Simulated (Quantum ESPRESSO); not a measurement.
## Quantum ESPRESSO run on MnPd (P4/mmm, 2 atoms in the cell): self-consistent single point

Computed with LDA (PZ), GBRV 1.5 ultrasoft (LDA) pseudopotentials (plane waves; Quantum ESPRESSO).

The input file:

```fortran
&CONTROL
  calculation = 'scf'
  prefix = 'scf'
  outdir = './out'
  pseudo_dir = './'
  verbosity = 'high'
  tprnfor = .true.
  tstress = .true.
/
&SYSTEM
  ibrav = 0
  nat = 2
  ntyp = 2
  ecutwfc = 50
  ecutrho = 400
  occupations = 'smearing'
  smearing = 'cold'
  degauss = 0.0036749
  nspin = 2
  starting_magnetization(1) = 0.267
/
&ELECTRONS
  conv_thr = 1e-10
  mixing_beta = 0.5
/
ATOMIC_SPECIES
Mn    54.9380  mn_lda_v1.5.uspp.F.UPF
Pd   106.4200  pd_lda_v1.4.uspp.F.UPF
ATOMIC_POSITIONS {crystal}
Mn    0.0000000000    0.0000000000    0.0000000000
Pd    0.5000000000    0.5000000000    0.5000000000
K_POINTS {automatic}
8 8 6  0 0 0
CELL_PARAMETERS {bohr}
   5.4367420606     0.0000000000     0.0000000000
   0.0000000000     5.4367420606     0.0000000000
   0.0000000000     0.0000000000     6.7746681568
```

Output, abridged:

```
     Message from routine setup:
     using ibrav=0 with symmetry is DISCOURAGED, use correct ibrav instead
     G-vector sticks info
     --------------------
     sticks:   dense  smooth     PW     G-vecs:    dense   smooth      PW
     Sum         949     481    145                27167     9567    1713

     bravais-lattice index     =            0
     lattice parameter (alat)  =       5.4367  a.u.
     unit-cell volume          =     200.2468 (a.u.)^3
     number of atoms/cell      =            2
     number of atomic types    =            2
     number of electrons       =        31.00
     number of Kohn-Sham states=           20
     kinetic-energy cutoff     =      50.0000  Ry
     charge density cutoff     =     400.0000  Ry
     scf convergence threshold =      1.0E-10
     mixing beta               =       0.5000
     number of iterations used =            8  plain     mixing
     Exchange-correlation=  SLA  PZ   NOGX NOGC
                           (   1   1   0   0   0   0   0)

     crystal axes: (cart. coord. in units of alat)
               a(1) = (   1.000000   0.000000   0.000000 )
               a(2) = (   0.000000   1.000000   0.000000 )
               a(3) = (   0.000000   0.000000   1.246090 )

     reciprocal axes: (cart. coord. in units 2 pi/alat)
               b(1) = (  1.000000  0.000000  0.000000 )
               b(2) = (  0.000000  1.000000  0.000000 )
               b(3) = (  0.000000  0.000000  0.802510 )

     ./mn_lda_v1.5.uspp.F.UPF
     Pseudo is Ultrasoft + core correction, Zval = 15.0
     Using radial grid of  859 points,  6 beta functions with:
     Q(r) pseudized with  8 coefficients,  rinner =    0.950   0.950   0.950
                                                       0.950   0.950

     ./pd_lda_v1.4.uspp.F.UPF
     Pseudo is Ultrasoft + core correction, Zval = 16.0
     Using radial grid of  887 points,  6 beta functions with:
   [... lines left out ...]
     Mn              0.267
     Pd              0.000

     16 Sym. Ops., with inversion, found

   Cartesian axes

     site n.     atom                  positions (alat units)
         1        Mn     tau(   1) = (   0.0000000   0.0000000   0.0000000  )
         2        Pd     tau(   2) = (   0.5000000   0.5000000   0.6230448  )

   Crystallographic axes

     site n.     atom                  positions (cryst. coord.)
         1        Mn     tau(   1) = (  0.0000000  0.0000000  0.0000000  )
         2        Pd     tau(   2) = (  0.5000000  0.5000000  0.5000000  )

     number of k points=    60  Marzari-Vanderbilt smearing, width (Ry)=  0.0037
                       cart. coord. in units 2pi/alat
        k(    1) = (   0.0000000   0.0000000   0.0000000), wk =   0.0026042
        k(    2) = (   0.0000000   0.0000000   0.1337517), wk =   0.0052083
        k(    3) = (   0.0000000   0.0000000   0.2675035), wk =   0.0052083
   [... 57 lines left out ...]

     Dense  grid:    27167 G-vectors     FFT dimensions: (  36,  36,  45)

     Smooth grid:     9567 G-vectors     FFT dimensions: (  25,  25,  32)

     Initial potential from superposition of free atoms

     starting charge      29.9999, renormalised to      31.0000

     negative rho (up, down):  3.686E-02 3.695E-02
     Self-consistent Calculation

     iteration #  1     ecut=    50.00 Ry     beta= 0.50
     Davidson diagonalization with overlap

---- Real-time Memory Report at c_bands before calling an iterative solver
           133 MiB given to the printing process from OS
            71 MiB allocation reported by mallinfo(arena+hblkhd)
------------------
     ethr =  1.00E-02,  avg # of iterations =  2.0

     negative rho (up, down):  3.634E-02 3.647E-02

     total energy              =    -408.10294502 Ry
     estimated scf accuracy    <       4.10561196 Ry

     total magnetization       =     2.66 Bohr mag/cell
     absolute magnetization    =     2.82 Bohr mag/cell

     iteration #  2     ecut=    50.00 Ry     beta= 0.50
     Davidson diagonalization with overlap

---- Real-time Memory Report at c_bands before calling an iterative solver
           187 MiB given to the printing process from OS
            82 MiB allocation reported by mallinfo(arena+hblkhd)
------------------
     ethr =  1.00E-02,  avg # of iterations =  2.1

   [... lines left out ...]
           191 MiB given to the printing process from OS
            86 MiB allocation reported by mallinfo(arena+hblkhd)
------------------
     ethr =  2.79E-11,  avg # of iterations =  2.2

     negative rho (up, down):  3.790E-02 3.742E-02

     total energy              =    -409.97620818 Ry
     estimated scf accuracy    <          3.8E-10 Ry

     total magnetization       =     4.32 Bohr mag/cell
     absolute magnetization    =     4.36 Bohr mag/cell

     iteration # 13     ecut=    50.00 Ry     beta= 0.50
     Davidson diagonalization with overlap

---- Real-time Memory Report at c_bands before calling an iterative solver
           191 MiB given to the printing process from OS
            86 MiB allocation reported by mallinfo(arena+hblkhd)
------------------
     ethr =  1.22E-12,  avg # of iterations =  2.2

     negative rho (up, down):  3.790E-02 3.742E-02

     Magnetic moment per site  (integrated on atomic sphere of radius R)
     atom   1 (R=0.389)  charge= 13.5610  magn=  3.8033
     atom   2 (R=0.389)  charge= 14.3796  magn=  0.3727
     End of self-consistent calculation

 ------ SPIN UP ------------

          k = 0.0000 0.0000 0.0000 (  1207 PWs)   bands (ev):

   -63.8718 -33.9950 -33.9056 -33.9056 -32.9233 -32.9200 -32.9200   8.4275
    11.0566  11.2472  13.2359  13.2359  14.0867  14.2505  15.1083  15.6965
    15.9781  15.9781  20.1849  26.7373

     occupation numbers
     1.0000   1.0000   1.0000   1.0000   1.0000   1.0000   1.0000   1.0000
     1.0000   1.0000   1.0000   1.0000   1.0000   1.0000   1.0000   1.0000
     1.0000   1.0000   0.0000   0.0000

          k = 0.0000 0.0000 0.1338 (  1195 PWs)   bands (ev):

   -63.8718 -33.9921 -33.9037 -33.9037 -32.9306 -32.9218 -32.9218   8.8027
    11.1977  11.3829  13.3382  13.3382  13.9000  14.3378  15.0014  15.5949
    15.6863  15.6863  18.5774  27.4506

     occupation numbers
     1.0000   1.0000   1.0000   1.0000   1.0000   1.0000   1.0000   1.0000
     1.0000   1.0000   1.0000   1.0000   1.0000   1.0000   1.0000   1.0000
     1.0000   1.0000   0.0000   0.0000

   [... 58 blocks of this kind left out ...]

 ------ SPIN DOWN ----------

          k = 0.0000 0.0000 0.0000 (  1207 PWs)   bands (ev):

   -59.7481 -33.6575 -33.5735 -33.5735 -28.9403 -28.9304 -28.9304   8.9699
    11.7950  11.8876  14.0870  14.0870  14.9273  16.8200  17.7437  18.7888
    18.8267  18.8267  20.8002  27.3983

     occupation numbers
     1.0000   1.0000   1.0000   1.0000   1.0000   1.0000   1.0000   1.0000
     1.0000   1.0000   1.0000   1.0000   1.0000   0.0000   0.0000   0.0000
     0.0000   0.0000   0.0000   0.0000

          k = 0.0000 0.0000 0.1338 (  1195 PWs)   bands (ev):

   -59.7480 -33.6587 -33.5731 -33.5731 -28.9443 -28.9308 -28.9308   9.3433
    11.9216  11.9757  14.1159  14.1159  14.9605  16.6547  17.4663  18.5532
    18.5532  18.7369  19.5076  28.1705

     occupation numbers
     1.0000   1.0000   1.0000   1.0000   1.0000   1.0000   1.0000   1.0000
     1.0000   1.0000   1.0000   1.0000   1.0000   0.0000   0.0000   0.0000
     0.0000   0.0000   0.0000   0.0000

   [... 58 blocks of this kind left out ...]

     the Fermi energy is    16.4622 ev

!    total energy              =    -409.97620818 Ry
     estimated scf accuracy    <          9.2E-11 Ry
     smearing contrib. (-TS)   =      -0.00001301 Ry
     internal energy E=F+TS    =    -409.97619517 Ry

     The total energy is F=E-TS. E is the sum of the following terms:
     one-electron contribution =    -146.52962597 Ry
     hartree contribution      =      93.00292018 Ry
     xc contribution           =     -57.43710427 Ry
     ewald contribution        =    -299.01238511 Ry

     total magnetization       =     4.32 Bohr mag/cell
     absolute magnetization    =     4.36 Bohr mag/cell

     convergence has been achieved in  13 iterations

     negative rho (up, down):  3.790E-02 3.742E-02

     Forces acting on atoms (cartesian axes, Ry/au):

     atom    1 type  1   force =     0.00000000    0.00000000    0.00000000
     atom    2 type  2   force =     0.00000000    0.00000000    0.00000000

     Total force =     0.000000     Total SCF correction =     0.000000

     negative rho (up, down):  3.790E-02 3.742E-02
          total   stress  (Ry/bohr**3)                   (kbar)     P=     -107.09
  -0.00069166   0.00000000   0.00000000         -101.75        0.00        0.00
   0.00000000  -0.00069166   0.00000000            0.00     -101.75        0.00
   0.00000000   0.00000000  -0.00080072            0.00        0.00     -117.79

   JOB DONE.
```

The run converged in 13 iterations.

The starting cell comes from a database of published, mostly measured structures (it also holds non-ambient and calculated ones), without a prior relaxation at this level. The run is ferromagnetic: with one Mn atom in the cell, the Mn moments can't alternate. Real MnPd is an antiferromagnet, which needs a larger cell, so the energy, moments and stress here belong to the ferromagnetic state and not to the ground state. With a pressure of about -11 GPa the cell is away from its equilibrium volume at this level.

Cost on one core of a shared machine: roughly 40 s.
